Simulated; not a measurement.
Step 15 of a relaxation of a melt-quenched model of amorphous Si40O20. It is a model cell: composition and starting density were chosen by hand, and all elements were melted together.

```xyz
60
Lattice="10.2090 0.0000 0.0000 0.0000 10.2090 0.0000 0.0000 0.0000 10.2090" Properties=species:S:1:pos:R:3 pbc="T T T"
Si     1.5914     0.9370     4.9758
Si     5.4694     5.9811     1.0034
Si     4.8725     9.5398     2.7347
Si     5.8171     2.9613     1.6132
Si     0.5336     4.6576     3.5367
Si     0.7753    10.6872     7.1766
Si     7.5699     2.4184     7.8354
Si     7.0681     7.1844     4.4533
Si     8.6409     0.3282     7.2406
Si     9.2795     7.9604     4.3351
Si     3.3823     6.5278     1.9167
Si     6.3532     0.8913     3.8168
Si     3.2466     1.8172     0.6475
Si     1.9750     5.0788     7.7381
Si     2.2604     5.4019     0.3590
Si     2.7671     2.7545     7.9703
Si    -0.3203     1.3692     3.6946
Si     3.2674     9.4255     4.5484
Si     8.3613     8.1338     0.9747
Si     3.9868     9.8497     0.5325
Si     6.3898     7.7484     2.2879
Si     8.8234     7.2765     8.8783
Si     0.2596     3.0346     5.2096
Si     6.2193    -0.3637     9.6000
Si    10.3818     7.9391     2.1763
Si     8.3854    -0.0483     4.7544
Si     6.6453     1.9434     9.8724
Si     1.6319     6.8377     5.2407
Si     8.8539     4.0326     6.7372
Si     8.9751    10.0522    -0.3156
Si     0.1604     2.1276     1.4396
Si     2.1225     8.1783     0.5585
Si     0.5562     8.8416     8.8696
Si     5.5884     1.7858     6.7813
Si     0.1486     4.3408     0.4502
Si     9.3785     5.7721     2.0212
Si     5.4000     8.8367     6.6756
Si     6.6209     4.8241     6.4087
Si     6.5508     6.5341     8.2159
Si     9.9226     5.1580     8.4725
O      6.0366     4.5715     1.7215
O      6.5247     5.7282     4.9888
O      5.3923     7.7013     7.8474
O      2.3367     6.2283     6.5790
O      2.8788     5.5770     9.0377
O      3.3115     2.8346     9.5459
O      6.6635     2.1585     2.7724
O     10.2957     7.3064     5.5320
O      1.7180     1.6295     1.2179
O      2.2984     8.0977     4.4560
O      3.9562     9.0797     6.0042
O      6.0377     5.9074     9.6527
O      1.5459     1.6307     8.1214
O      5.7448    10.2999     7.3600
O      1.7046     5.6327     4.1493
O      3.9951     2.1333     7.0629
O      5.7159     1.6326     5.1462
O      9.2778     1.3019     0.4313
O      6.4612     8.3201     5.5462
O      4.2068     2.6050     1.7616
```

Level of theory: PBE, scalar-relativistic without spin-orbit coupling (plane waves to 420 eV, PAW). Sampling: the zone centre alone; Fermi-Dirac width 0.02 eV; no spin polarisation.

Predict the force on each atom.


| atom | Fx | Fy | Fz |
|---|---|---|---|
| Si1 | -0.11 | -0.03 | 0.16 |
| Si2 | 0.18 | 0.11 | 0.03 |
| Si3 | -0.01 | -0.03 | 0.01 |
| Si4 | 0.00 | -0.05 | -0.08 |
| Si5 | -0.01 | -0.02 | 0.02 |
| Si6 | 0.09 | -0.28 | 0.12 |
| Si7 | -0.02 | -0.01 | 0.06 |
| Si8 | 0.21 | 0.01 | -0.06 |
| Si9 | 0.03 | 0.12 | 0.10 |
| Si10 | 0.02 | 0.04 | 0.08 |
| Si11 | 0.02 | 0.00 | 0.01 |
| Si12 | 0.16 | -0.14 | -0.10 |
| Si13 | -0.02 | 0.00 | -0.04 |
| Si14 | -0.07 | -0.04 | -0.13 |
| Si15 | 0.03 | -0.12 | 0.02 |
| Si16 | -0.22 | -0.12 | 0.12 |
| Si17 | -0.02 | 0.01 | 0.01 |
| Si18 | 0.01 | -0.01 | -0.17 |
| Si19 | -0.01 | 0.24 | -0.14 |
| Si20 | 0.03 | 0.02 | 0.00 |
| Si21 | 0.04 | 0.02 | -0.06 |
| Si22 | 0.09 | -0.02 | 0.03 |
| Si23 | 0.04 | -0.03 | -0.01 |
| Si24 | -0.16 | -0.01 | 0.01 |
| Si25 | -0.08 | 0.00 | -0.01 |
| Si26 | -0.02 | 0.03 | 0.02 |
| Si27 | -0.11 | 0.08 | -0.06 |
| Si28 | 0.00 | 0.05 | -0.11 |
| Si29 | 0.04 | 0.06 | -0.04 |
| Si30 | -0.03 | -0.31 | -0.49 |
| Si31 | -0.18 | -0.12 | -0.38 |
| Si32 | 0.01 | 0.09 | 0.05 |
| Si33 | -0.03 | 0.13 | 0.07 |
| Si34 | -0.21 | -0.39 | -0.15 |
| Si35 | -0.02 | 0.00 | 0.02 |
| Si36 | 0.00 | -0.05 | 0.08 |
| Si37 | 0.01 | -0.44 | -0.23 |
| Si38 | 0.08 | -0.02 | 0.06 |
| Si39 | 0.02 | 0.03 | 0.04 |
| Si40 | -0.01 | 0.01 | -0.01 |
| O41 | -0.19 | -0.06 | -0.01 |
| O42 | -0.09 | -0.05 | -0.04 |
| O43 | 0.12 | -0.03 | -0.09 |
| O44 | 0.04 | -0.04 | 0.04 |
| O45 | 0.04 | 0.06 | 0.08 |
| O46 | -0.05 | -0.08 | -0.04 |
| O47 | 0.05 | 0.12 | 0.09 |
| O48 | -0.10 | 0.00 | -0.04 |
| O49 | -0.03 | 0.18 | 0.17 |
| O50 | -0.01 | -0.02 | 0.00 |
| O51 | 0.09 | 0.12 | 0.16 |
| O52 | 0.05 | -0.05 | -0.05 |
| O53 | 0.25 | 0.21 | -0.24 |
| O54 | 0.07 | 0.14 | 0.42 |
| O55 | 0.01 | -0.05 | 0.03 |
| O56 | 0.28 | 0.21 | 0.11 |
| O57 | -0.44 | 0.01 | 0.29 |
| O58 | 0.29 | 0.25 | 0.31 |
| O59 | -0.18 | 0.22 | -0.04 |
| O60 | 0.02 | 0.03 | -0.01 |
(forces in eV/Å)
